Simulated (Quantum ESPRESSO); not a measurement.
## Do energy and pressure agree? Two volumes of BP (R3m, 2 atoms in the cell)

```
CELL_PARAMETERS angstrom
      1.61316    -0.93136     2.63428
      0.00000     1.86271     2.63428
     -1.61316    -0.93136     2.63428
ATOMIC_POSITIONS crystal
  B  0.00633 0.00633 0.00633
  P  0.25000 0.25000 0.25000
```

Level of theory: PBE, SSSP 1.1.2 efficiency (PBE) pseudopotentials (plane waves; Quantum ESPRESSO).

Settings: ecutwfc = 96 Ry; ecutrho = 768 Ry; occupations = smearing; smearing = fermi-dirac; degauss = 0.0036749 Ry; potentials = {B: b_pbe_v1.4.uspp.F.UPF, P: P.pbe-n-rrkjus_psl.1.0.0.UPF}; K_POINTS = automatic 5 5 5 0 0 0; conv_thr = 1e-10 Ry; mixing_beta = 0.4. This cutoff ends a ladder whose last two steps agree within 1 meV/atom.

The second cell is the first with its lattice scaled by 0.98, at the same fractional positions.

The starting cell has typed, rounded lattice constants, without a prior relaxation at this level. Its lattice was rescaled by up to half a per cent. One atom was moved a little off its site on purpose. Forces in the first cell exceed 1 eV/Å.

| cell | volume (Å³/atom) | pressure (GPa) | F less the first cell's (meV/atom) |
|---|---|---|---|
| first | 11.8734 | -0.90 | 0.00 |
| second | 11.1752 | 9.82 | ? |

Q: Estimate the energy of the second cell from the pressures, and the bulk modulus between the two volumes.

A: With P = −dF/dV, the trapezoid gives ΔF ≈ −(P₁ + P₂)/2 · ΔV = −(4.460 GPa) · (-0.6982 Å³) = 19.44 meV/atom (1 eV/Å³ = 160.22 GPa). The modulus at fixed fractional positions is B = −ΔP/Δln V = 177 GPa, a mean over the interval. P(V) is curved, so the trapezoid lies high by about |ΔV|³·B·(1 + B′)/(12·V̄²) = 1.18 meV/atom for an assumed B′ = 4, which leaves 18.26 meV/atom. The runs gave 18.35 meV/atom, a miss of 0.09 meV/atom. Cases were kept where this miss is small, so the page shows the method and is no test of it.

Left out of this page: 15 runs of the series outside the window shown, repeating another row's setting, or not comparable.
